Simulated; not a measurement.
Start of a relaxation of (CdS)7/(CuBr)7 zinc blende (110) superlattice on Ge (CdS held in this type, which need not be the stable form) (the substrate's cell is 0.3 % off cubic on its mesh, so the two in-plane strains differ):

```xyz
28
Lattice="4.0776 0.0000 0.0000 0.0000 5.7506 0.0000 0.0000 0.0000 29.2175" Properties=species:S:1:pos:R:3 pbc="T T T"
Cd     0.0000     0.0000     0.0000
S      2.0388     1.4377     0.0000
Cd     2.0388     2.8753     2.1471
S      0.0000     4.3130     2.1471
Cd     0.0000     0.0000     4.2943
S      2.0388     1.4377     4.2943
Cd     2.0388     2.8753     6.4414
S      0.0000     4.3130     6.4414
Cd     0.0000     0.0000     8.5885
S      2.0388     1.4377     8.5885
Cd     2.0388     2.8753    10.7357
S      0.0000     4.3130    10.7357
Cd     0.0000     0.0000    12.8828
S      2.0388     1.4377    12.8828
Cu     2.0388     2.8753    14.9698
Br     0.0000     4.3130    14.9698
Cu     0.0000     0.0000    16.9966
Br     2.0388     1.4377    16.9966
Cu     2.0388     2.8753    19.0234
Br     0.0000     4.3130    19.0234
Cu     0.0000     0.0000    21.0501
Br     2.0388     1.4377    21.0501
Cu     2.0388     2.8753    23.0769
Br     0.0000     4.3130    23.0769
Cu     0.0000     0.0000    25.1037
Br     2.0388     1.4377    25.1037
Cu     2.0388     2.8753    27.1305
Br     0.0000     4.3130    27.1305
```

All values below come from PBE (plane waves to 420 eV, PAW). Scalar-relativistic, without spin–orbit coupling. Its k-point mesh 6×4×1, Fermi–Dirac width 0.01 eV.

Held fixed: cell quantities a, b, angles; free forces relaxed under 0.02 eV/Å.

Question: What does it relax into, and how much energy is released?

Answer: The energy falls by 0.777 eV, and the end has space group Pmm2, which the start had and the run cannot lower.

```xyz
28
Lattice="4.0776 0.0000 0.0000 0.0000 5.7506 0.0000 0.0000 0.0000 29.2317" Properties=species:S:1:pos:R:3 pbc="T T T"
Cd     0.0000     0.0725     0.1064
S      2.0388     1.5250    -0.0976
Cd     2.0388     2.8166     2.0989
S      0.0000     4.3341     2.1484
Cd     0.0000    -0.0413     4.3010
S      2.0388     1.4711     4.2784
Cd     2.0388     2.8232     6.4445
S      0.0000     4.3360     6.4445
Cd     0.0000    -0.0413     8.5881
S      2.0388     1.4711     8.6106
Cd     2.0388     2.8166    10.7902
S      0.0000     4.3341    10.7407
Cd     0.0000     0.0725    12.7826
S      2.0388     1.5250    12.9867
Cu     2.0388     2.7379    14.8275
Br     0.0000     4.2473    15.1037
Cu     0.0000     0.0449    17.0570
Br     2.0388     1.4501    17.0222
Cu     2.0388     2.8961    19.0340
Br     0.0000     4.3171    19.0563
Cu     0.0000     0.0322    21.0604
Br     2.0388     1.4477    21.0604
Cu     2.0388     2.8961    23.0867
Br     0.0000     4.3171    23.0644
Cu     0.0000     0.0449    25.0638
Br     2.0388     1.4501    25.0985
Cu     2.0388     2.7379    27.2933
Br     0.0000     4.2473    27.0171
```
